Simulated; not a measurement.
Ti on the 1x1 (111) surface of fcc Ni, ferromagnetic, one in a 2x2 cell, started at the site 'hollow Ni-Ni-Ni over Ni at depth 2.0 Å'

The numbers are results of PBE (plane waves to 420 eV, PAW), not measurements.

Slab: 17 atoms, 6.0 Å thick at the start under the adsorbate (thin: gaps and levels are the slab's own); k 7x7x1, smearing 0.1 eV, dipole-corrected; 8 atoms held, the rest relaxed; symmetry of the start imposed; spin-polarised, no spin-orbit, no U, no dispersion correction. At the end it is bonded to 3 Ni, with the next Ni at 3.22 Å. In PBE it is, or lies within 0.03 eV of, the lowest of the starts that converged.

The adsorption energy against an atom of hcp Ti is -0.031 eV and the work function of the top face is 2.55 eV. The change of the work function is -2.52 eV and the change of the step from the bottom to the top vacuum level, against the clean slab is -2.51 eV. The energy released by relaxation is 2.05 eV and the height of the binding atom over the mean of the host atoms within 0.3 Å of the top one is 1.577 Å. The magnetic moment of the cell is 7.83 μB and the nearest host atoms of the binding atom is Ni at 2.19 Å, Ni at 2.19 Å, Ni at 2.19 Å. The largest move of a host atom is 0.19 Å and the cost comes out as about 12 core-minutes (a rough figure).

A negative adsorption energy means that the adsorbate is more stable on the surface than in its reference.
